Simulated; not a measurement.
Consider a (110) superlattice of 14 layers of BeSe and 2 of ZnS (both in the zinc blende type), in-plane lattice that of ZnS; the cell holds Be14Se14Zn2S2.

All values below come from PBE (plane waves to 420 eV, PAW). No spin–orbit coupling; PBE gaps are too small against experiment. Its k-point mesh 6×5×1, Fermi–Dirac width 0.01 eV.

Problem. Predict its period and gap.

Solution. period: 28.95 Å
in-plane lattice vector: 3.849 Å
strain of bulk BeSe held on this lattice, in plane and along the normal: +5.13 %, then -1.87 %
PBE gap of the superlattice over the mesh and listed points off it: 2.60 eV
